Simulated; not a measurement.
# CsPbCl3 with two functionals, pressure 30 GPa

The reference is CsPbCl3 in the cubic perovskite structure (space group Pm-3m, No. 221; a = 5.7356 Å).

(Cell as relaxed with PBE.)

Levels (PAW): PBE (420 eV, without spin-orbit coupling); r2SCAN (500 eV, no spin-orbit coupling).

Each level relaxes its own structure.

```json
[
 {"base": "volume per atom", "PBE": "37.74 Å³", "r2SCAN": "36.52 Å³"},
 {"base": "lattice parameter a", "PBE": "5.736 Å", "r2SCAN": "5.674 Å"},
 {"base": "band gap", "PBE": "2.21 eV", "r2SCAN": "2.46 eV"}
]
```

The change: a hydrostatic pressure of 30 GPa.

```json
[
 {"quantity": "lattice parameter a", "PBE": "4.903 Å", "r2SCAN": "…"},
 {"quantity": "band gap", "PBE": "zero", "r2SCAN": "…"}
]
```

### Question
Predict the r2SCAN column.

### Answer

- lattice parameter a, r2SCAN: 4.898 Å
- band gap, r2SCAN: zero

PBE's lattice parameter a lies 0.0056 Å above r2SCAN's (0.1 %); the two agree on the band gap. Neither level is exact; r2SCAN is the comparison here, not a measurement.

The mesh was chosen for an insulator and is coarse for the gapless case. With Pb present, leaving out spin-orbit coupling can change the band edges. Load acts through the strain it causes; cell and atoms are relaxed under it. No phonon test of stability was made. No other phases were tried under pressure. All final runs are without spin polarisation. Many cubic perovskites are stable only at high temperature; tilts and polar distortions were not tested. This is not the structure that CsPbCl3 has at room temperature and ambient pressure. The zero or small gap of CsPbCl3 under pressure 30 GPa can change with the level of theory.
